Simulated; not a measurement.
Surface energy of the (111) surface of zinc-blende BAs in its 1x1 cell (cut with top plane B, bottom plane As), relaxed from an ideal cut (the real face may reconstruct), with unlike faces, outermost plane spacing 0.69 Å in the ideal cut, from a spin-polarised start, worked from total energies, which count from the potentials' own zero.

Computed with PBE (plane waves to 420 eV, PAW).

Set-up: 10 atoms, As5B5, 11.8 Å thick at the start; mesh 9x9x1; 0.025 eV smearing; dipole correction on; all atoms relaxed; start symmetry kept, larger cells not searched; spin-polarised from one start with parallel moments (other orders not tried), ending with about 0.8 μB a cell, a value that depends on the mesh; orders that need a larger cell were not tried, no spin-orbit, no U. The slab is metallic on its mesh, with partly filled bands.

```
quantity                                              value
-------------------------------------------  --------------
slab, As5B5                                  -25058.1227 eV
bulk cell, AsB, on the slab's in-plane mesh   -5012.1044 eV
area of one face                                  10.016 Å²
```

What surface energy follows, as the mean over the slab's two faces?

the slab holds N = 5 bulk cells, so E(slab) − N·E(bulk) = 2.399 eV. Divided by 2A = 20.03 Å² this is 119.8 meV/Å², and with 1 eV/Å² = 16.02 J/m², γ = 1.92 J/m².
